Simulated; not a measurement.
**(GaSb)7/(InSb)11 zinc blende (111) superlattice on InSb**

A (111) superlattice of 7 double layers of GaSb and 11 of InSb (both in the zinc blende type), in-plane lattice that of InSb; the cell holds Ga7Sb18In11.

Level of theory: PBE (plane waves to 420 eV, PAW). Spin–orbit coupling is left out; with elements this heavy it can move edges by tenths of an eV. Its k-point mesh 9×9×1, Fermi–Dirac width 0.01 eV.

```
Item                                                                                                  Result
-----------------------------------------------------------------------  -----------------------------------
period                                                                                               66.52 Å
in-plane lattice vector                                                                              4.692 Å
strain of bulk GaSb held on this lattice, in plane and along the normal                +6.79 %, then -2.77 %
PBE gap of the superlattice over the mesh and listed points off it       closed, bands overlapping by 0.1 eV
```

```
CELL_PARAMETERS angstrom
      4.69247     0.00000     0.00000
     -2.34624     4.06380     0.00000
      0.00000     0.00000    66.51999
ATOMIC_POSITIONS crystal
  Ga 0.00000 0.00000 0.99721
  Sb 0.00000 0.00000 0.03784
  Ga 0.33333 0.66667 0.04958
  Sb 0.33333 0.66667 0.09022
  Ga 0.66667 0.33333 0.10197
  Sb 0.66667 0.33333 0.14261
  Ga 0.00000 0.00000 0.15434
  Sb 0.00000 0.00000 0.19497
  Ga 0.33333 0.66667 0.20669
  Sb 0.33333 0.66667 0.24732
  Ga 0.66667 0.33333 0.25907
  Sb 0.66667 0.33333 0.29972
  Ga 0.00000 0.00000 0.31144
  Sb 0.00000 0.00000 0.35206
  In 0.33333 0.66667 0.36642
  Sb 0.33333 0.66667 0.40960
  In 0.66667 0.33333 0.42397
  Sb 0.66667 0.33333 0.46715
  In 0.00000 0.00000 0.48152
  Sb 0.00000 0.00000 0.52471
  In 0.33333 0.66667 0.53909
  Sb 0.33333 0.66667 0.58229
  In 0.66667 0.33333 0.59667
  Sb 0.66667 0.33333 0.63987
  In 0.00000 0.00000 0.65426
  Sb 0.00000 0.00000 0.69746
  In 0.33333 0.66667 0.71186
  Sb 0.33333 0.66667 0.75505
  In 0.66667 0.33333 0.76947
  Sb 0.66667 0.33333 0.81264
  In 0.00000 0.00000 0.82708
  Sb 0.00000 0.00000 0.87023
  In 0.33333 0.66667 0.88468
  Sb 0.33333 0.66667 0.92780
  In 0.66667 0.33333 0.94227
  Sb 0.66667 0.33333 0.98548
```
